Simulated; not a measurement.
This concerns the formation energy of the neutral Au_Si in Si (diamond, Fd-3m), in its tetrahedral high-spin state. Reaction: 215 Si (diamond) + Au (fcc) → cell A.

Cell A: a supercell of 216 sites of Si (diamond, Fd-3m) with Au on a Si site (4 Si at 2.43 Å); an odd number of electrons; spin state with PBE: net moment 3.0 μB a cell (a quartet; the ground state of neutral substitutional gold is a low-spin doublet with a tetragonal distortion, which wasn't run), k-point mesh 1×1×1.
```xyz
216
Lattice="16.4100 0.0000 0.0000 0.0000 16.4100 0.0000 0.0000 0.0000 16.4100" Properties=species:S:1:pos:R:3 pbc="T T T"
Si     0.0000     0.0001     0.0000
Si     1.3682     1.3683     1.3682
Si    -0.0011     2.7345     2.7344
Si     1.3669     4.1027     4.1026
Si     2.7344    -0.0009     2.7344
Si     4.1026     1.3671     4.1025
Si     2.7344     2.7345    -0.0011
Si     4.1026     4.1028     1.3669
Si    -0.0032    -0.0031     5.4674
Si     1.3602     1.3602     6.8398
Si     0.0002     2.7358     8.2051
Si     1.3701     4.1049     9.5702
Si     2.7358     0.0002     8.2051
Si     4.1048     1.3701     9.5702
Si     2.7237     2.7239     5.4680
Si     4.0951     4.0951     6.8312
Si     0.0008     0.0008    10.9402
Si     1.3686     1.3687    12.3063
Si     0.0008     2.7348    13.6742
Si     1.3679     4.1020    15.0417
Si     2.7348     0.0008    13.6742
Si     4.1018     1.3680    15.0418
Si     2.7373     2.7375    10.9376
Si     4.1048     4.1048    12.3049
Si    -0.0032     5.4675    -0.0033
Si     1.3600     6.8400     1.3601
Si     0.0000     8.2052     2.7357
Si     1.3700     9.5703     4.1047
Si     2.7237     5.4682     2.7236
Si     4.0951     6.8313     4.0952
Si     2.7357     8.2052     0.0001
Si     4.1047     9.5703     1.3702
Si    -0.0002     5.4703     5.4702
Si     1.3678     6.8376     6.8374
Si    -0.0002     8.2048     8.2047
Si     1.3669     9.5724     9.5724
Si     2.7391     5.4728     8.2021
Si     4.0950     6.8437     9.5800
Si     2.7391     8.2024     5.4725
Si     4.0951     9.5799     6.8437
Si     0.0003     5.4700    10.9392
Si     1.3601     6.8352    12.3149
Si    -0.0032     8.2077    13.6782
Si     1.3678     9.5732    15.0432
Si     2.7358     5.4700    13.6747
Si     4.1026     6.8377    15.0425
Si     2.7237     8.2070    10.9511
Si     4.1026     9.5725    12.3080
Si     0.0007    10.9404     0.0007
Si     1.3685    12.3065     1.3686
Si     0.0006    13.6744     2.7348
Si     1.3679    15.0419     4.1018
Si     2.7373    10.9378     2.7373
Si     4.1046    12.3050     4.1047
Si     2.7347    13.6743     0.0008
Si     4.1019    15.0419     1.3679
Si     0.0000    10.9393     5.4699
Si     1.3600    12.3149     6.8351
Si    -0.0033    13.6783     8.2075
Si     1.3679    15.0432     9.5730
Si     2.7237    10.9513     8.2069
Si     4.1025    12.3081     9.5724
Si     2.7356    13.6750     5.4699
Si     4.1027    15.0426     6.8374
Si    -0.0012    10.9407    10.9405
Si     1.3681    12.3068    12.3068
Si    -0.0001    13.6751    13.6750
Si     1.3678    15.0426    15.0424
Si     2.7344    10.9407    13.6760
Si     4.1017    12.3071    15.0432
Si     2.7343    13.6761    10.9406
Si     4.1019    15.0432    12.3070
Si     5.4674    -0.0031    -0.0032
Si     6.8398     1.3603     1.3600
Si     5.4681     2.7239     2.7237
Si     6.8312     4.0953     4.0951
Si     8.2051     0.0003     2.7357
Si     9.5702     1.3703     4.1047
Si     8.2051     2.7359     0.0001
Si     9.5701     4.1050     1.3700
Si     5.4703     0.0000     5.4702
Si     6.8375     1.3679     6.8375
Si     5.4726     2.7392     8.2023
Si     6.8439     4.0954     9.5796
Si     8.2047    -0.0001     8.2047
Si     9.5724     1.3670     9.5723
Si     8.2023     2.7393     5.4727
Si     9.5800     4.0952     6.8436
Si     5.4699     0.0001    10.9392
Si     6.8351     1.3602    12.3148
Si     5.4699     2.7358    13.6749
Si     6.8375     4.1028    15.0424
Si     8.2076    -0.0031    13.6781
Si     9.5731     1.3681    15.0431
Si     8.2069     2.7239    10.9512
Si     9.5724     4.1027    12.3080
Si     5.4702     5.4704    -0.0002
Si     6.8374     6.8376     1.3677
Si     5.4727     8.2023     2.7391
Si     6.8436     9.5802     4.0949
Si     8.2022     5.4728     2.7391
Si     9.5797     6.8440     4.0953
Si     8.2047     8.2048    -0.0002
Si     9.5723     9.5726     1.3668
Si     5.4360     5.4362     5.4361
Au     6.8373     6.8378     6.8372
Si     5.4360     8.2389     8.2388
Si     6.8312     9.5798     9.5797
Si     8.2388     5.4364     8.2384
Si     9.5798     6.8314     9.5798
Si     8.2387     8.2392     5.4360
Si     9.5798     9.5799     6.8313
Si     5.4727     5.4727    10.9358
Si     6.8375     6.8375    12.3072
Si     5.4703     8.2048    13.6751
Si     6.8374     9.5724    15.0424
Si     8.2048     5.4703    13.6751
Si     9.5723     6.8376    15.0424
Si     8.2023     8.2023    10.9358
Si     9.5702     9.5703    12.3048
Si     5.4698    10.9393     0.0003
Si     6.8350    12.3151     1.3600
Si     5.4698    13.6749     2.7358
Si     6.8375    15.0426     4.1026
Si     8.2068    10.9514     2.7237
Si     9.5723    12.3082     4.1025
Si     8.2075    13.6784    -0.0033
Si     9.5730    15.0434     1.3678
Si     5.4725    10.9360     5.4727
Si     6.8373    12.3074     6.8375
Si     5.4701    13.6752     8.2048
Si     6.8375    15.0426     9.5722
Si     8.2022    10.9360     8.2023
Si     9.5701    12.3051     9.5702
Si     8.2046    13.6752     5.4703
Si     9.5723    15.0426     6.8373
Si     5.4681    10.9512    10.9511
Si     6.8397    12.3149    12.3148
Si     5.4673    13.6782    13.6782
Si     6.8374    15.0426    15.0424
Si     8.2050    10.9393    13.6748
Si     9.5729    12.3072    15.0417
Si     8.2050    13.6749    10.9393
Si     9.5731    15.0419    12.3070
Si    10.9402     0.0009     0.0007
Si    12.3063     1.3688     1.3685
Si    10.9376     2.7375     2.7373
Si    12.3050     4.1050     4.1045
Si    13.6742     0.0010     2.7346
Si    15.0418     1.3680     4.1019
Si    13.6742     2.7349     0.0006
Si    15.0418     4.1020     1.3679
Si    10.9392     0.0004     5.4698
Si    12.3148     1.3603     6.8350
Si    10.9512     2.7239     8.2069
Si    12.3081     4.1028     9.5723
Si    13.6782    -0.0030     8.2074
Si    15.0432     1.3680     9.5731
Si    13.6748     2.7360     5.4697
Si    15.0425     4.1027     6.8375
Si    10.9406    -0.0010    10.9405
Si    12.3068     1.3684    12.3066
Si    10.9407     2.7345    13.6760
Si    12.3071     4.1021    15.0430
Si    13.6750     0.0002    13.6749
Si    15.0424     1.3680    15.0425
Si    13.6761     2.7346    10.9404
Si    15.0432     4.1019    12.3070
Si    10.9392     5.4700     0.0000
Si    12.3148     6.8353     1.3600
Si    10.9511     8.2070     2.7237
Si    12.3080     9.5726     4.1025
Si    13.6749     5.4702     2.7355
Si    15.0424     6.8376     4.1027
Si    13.6781     8.2078    -0.0034
Si    15.0430     9.5732     1.3679
Si    10.9359     5.4728     5.4725
Si    12.3073     6.8377     6.8373
Si    10.9359     8.2024     8.2022
Si    12.3049     9.5705     9.5701
Si    13.6751     5.4705     8.2046
Si    15.0425     6.8375     9.5723
Si    13.6750     8.2050     5.4701
Si    15.0424     9.5724     6.8375
Si    10.9511     5.4682    10.9511
Si    12.3148     6.8400    12.3147
Si    10.9392     8.2052    13.6746
Si    12.3070     9.5733    15.0417
Si    13.6782     5.4676    13.6780
Si    15.0424     6.8376    15.0424
Si    13.6748     8.2053    10.9391
Si    15.0417     9.5731    12.3071
Si    10.9405    10.9408    -0.0012
Si    12.3066    12.3070     1.3681
Si    10.9405    13.6762     2.7344
Si    12.3070    15.0434     4.1017
Si    13.6760    10.9409     2.7342
Si    15.0430    12.3072     4.1019
Si    13.6749    13.6752    -0.0001
Si    15.0424    15.0426     1.3678
Si    10.9510    10.9512     5.4680
Si    12.3147    12.3150     6.8397
Si    10.9391    13.6750     8.2050
Si    12.3071    15.0419     9.5729
Si    13.6747    10.9394     8.2049
Si    15.0417    12.3071     9.5731
Si    13.6780    13.6784     5.4673
Si    15.0424    15.0426     6.8374
Si    10.9376    10.9377    10.9375
Si    12.3063    12.3065    12.3062
Si    10.9402    13.6743    13.6742
Si    12.3071    15.0427    15.0423
Si    13.6742    10.9404    13.6741
Si    15.0424    12.3072    15.0425
Si    13.6742    13.6744    10.9401
Si    15.0425    15.0425    12.3071
```

Reference: Si (diamond, Fd-3m), 216 atoms in the cell, the relaxed perfect crystal repeated, atoms not moved again, k-point mesh 1×1×1 on the run's own vectors.

Reference: Au (fcc, Fm-3m), 1 atom in the cell, k-point mesh 24×24×24 on the run's own vectors. Conventional cell: a = 4.1579 Å, b = 4.1579 Å, c = 4.1579 Å, α = 90.00°, β = 90.00°, γ = 90.00°.

Plane-wave PAW calculations with the program, its default PAW set, cutoff 420 eV. The structures are at rest with PBE, within the held lattices; other levels are single points on them. HSE06 runs on coarser k-point meshes, mended by the PBE difference between the two meshes. Some cells are metallic or hold partly filled levels, where a hybrid on a coarse mesh is less sure. Neutral cells; Fermi-Dirac smearing of at most 0.10 eV in the solids, energies taken to zero width. The lattices are those relaxed with PBE, so at other levels the solids can be strained, which adds to the spread. Larger cells are relaxed from a start prepared with the learned potential CHGNet till forces fall under 0.03 eV/Å, which some starts already meet. A dispersion term (D3(BJ), or D4 for r2SCAN) was computed beside these levels and is taken off wherever the name lacks it. The PAW files were made for PBE and serve at the other functionals too. Space groups of crystals are read within 0.01 Å. Nuclei at rest; no vibrational terms. The structures are the rest points that the relaxations reached, not proven lowest. The runs are scalar-relativistic, without spin-orbit coupling. No search over spin orders was made beyond those shown. Values are for these cell sizes. Mesh and cell size may move defect energies by 0.1 eV or more. Cell A has symmetry P-43m within 0.02 Å and got no random move, so less symmetric positions, which may lie lower, weren't tried.

Question: What value does PBE give?

Answer: 1.42 eV, for 215 Si (diamond) + Au (fcc) → cell A.

Question: List the value at the remaining levels and say how far they part.

Answer: 
| Level | value (eV) | less PBE |
|---|---|---|
| HSE06 | 1.87 | 0.45 |

The levels shown span 0.45 eV, from PBE (1.42) to HSE06 (1.87).
